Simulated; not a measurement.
Effect of 6 layers on Zn

Start from Zn in the hcp (Mg type) structure (space group P6_3/mmc, No. 194; a = 2.623 Å, c = 5.189 Å, as relaxed with PBE, which makes c clearly too long and a slightly too short against the measured cell). Axes: x lies along a and z along c of the hexagonal cell.

Perturbation: a free-standing slab of 6 layers (6 atoms) is cut normal to the z axis, with 15 Å of vacuum and the in-plane cell held at bulk.

Computed with an electronic-structure code, PBE, PAW, cutoff 420 eV, no spin-orbit coupling. Γ-centred 20×20×1 mesh, Fermi–Dirac width 0.05 eV.

The layer's space group (with vacuum) is P-3m1 (No. 164) and the band gap stays zero. The excess energy per area of both faces (slab less bulk energy over the cell's area: twice a surface energy) amounts to 0.6 J/m² (uncertain by up to 0.2 J/m²) and the thickness between the outermost nuclei is 12.83 Å. The change of the spacing d12 from its bulk value of 2.594 Å is -2.1 % and the change of the spacing d23 from its bulk value of 2.594 Å comes out as -0.9 %.

The excess energy carries the mismatch between the slab's and the bulk's meshes. Relaxations keep the symmetry of their start, so a distortion to a lower symmetry or another phase is not found.
